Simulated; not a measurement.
# C, pressure series

Consider C in the diamond structure (space group Fd-3m, No. 227; a = 3.532 Å).

Cell and atoms are relaxed at each pressure.

Level of theory: LDA (PAW; 420 eV plane waves; without spin-orbit coupling).

Notes on the quantities. enthalpy: H = E + PV relative to the base's energy.

```json
[
 {"case": "base", "width of the top valence band": "8.62 eV", "volume per atom": "5.51 Å³", "electron mass": "1.8 mₑ along k, 0.29 mₑ across (off the special points)", "enthalpy": "–"},
 {"case": "pressure −2 GPa", "width of the top valence band": "8.59 eV", "volume per atom": "?", "electron mass": "1.8 mₑ along k, 0.29 mₑ across (off the special points)", "enthalpy": "-0.07 eV/atom"},
 {"case": "pressure −1 GPa", "width of the top valence band": "8.61 eV", "volume per atom": "5.52 Å³", "electron mass": "1.8 mₑ along k, 0.29 mₑ across (off the special points)", "enthalpy": "-0.03 eV/atom"},
 {"case": "pressure 0.9 GPa", "width of the top valence band": "8.64 eV", "volume per atom": "5.50 Å³", "electron mass": "1.8 mₑ along k, 0.29 mₑ across (off the special points)", "enthalpy": "+0.03 eV/atom"},
 {"case": "pressure 2.1 GPa", "width of the top valence band": "8.66 eV", "volume per atom": "5.48 Å³", "electron mass": "1.8 mₑ along k, 0.29 mₑ across (off the special points)", "enthalpy": "+0.07 eV/atom"},
 {"case": "pressure 4.5 GPa", "width of the top valence band": "?", "volume per atom": "5.45 Å³", "electron mass": "1.6 mₑ along k, 0.29 mₑ across (off the special points)", "enthalpy": "+0.15 eV/atom"},
 {"case": "pressure 9 GPa", "width of the top valence band": "8.79 eV", "volume per atom": "?", "electron mass": "1.6 mₑ along k, 0.29 mₑ across (off the special points)", "enthalpy": "+0.31 eV/atom"},
 {"case": "pressure 15 GPa", "width of the top valence band": "8.89 eV", "volume per atom": "5.34 Å³", "electron mass": "1.7 mₑ along k, 0.29 mₑ across (off the special points)", "enthalpy": "+0.51 eV/atom"},
 {"case": "pressure 22.5 GPa", "width of the top valence band": "9.02 eV", "volume per atom": "5.27 Å³", "electron mass": "1.7 mₑ along k, 0.29 mₑ across (off the special points)", "enthalpy": "+0.76 eV/atom"},
 {"case": "pressure 30 GPa", "width of the top valence band": "9.14 eV", "volume per atom": "?", "electron mass": "–", "enthalpy": "+1.00 eV/atom"}
]
```

### Question
Complete the table.

### Answer

- pressure −2 GPa, volume per atom: 5.53 Å³
- pressure 4.5 GPa, width of the top valence band: 8.71 eV
- pressure 9 GPa, volume per atom: 5.40 Å³
- pressure 30 GPa, volume per atom: 5.20 Å³

The levels and masses belong to the bands next to the band gap. Load acts through the strain it causes; cell and atoms are relaxed under it. Masses are band curvatures over ±0.01 Å⁻¹ around the edge. Along k means along the line from Γ to the band edge. The conduction band edge is taken as the lowest of the sampled k-points, which jumps from 0.71 to 0.75 of the way from Γ to X between 0.9 and 4.5 GPa. The step in the mass along k from 1.8 to 1.6 mₑ comes from this sampling and is no effect of pressure. Stability against distortions was not tested. No other phases were tried under pressure.
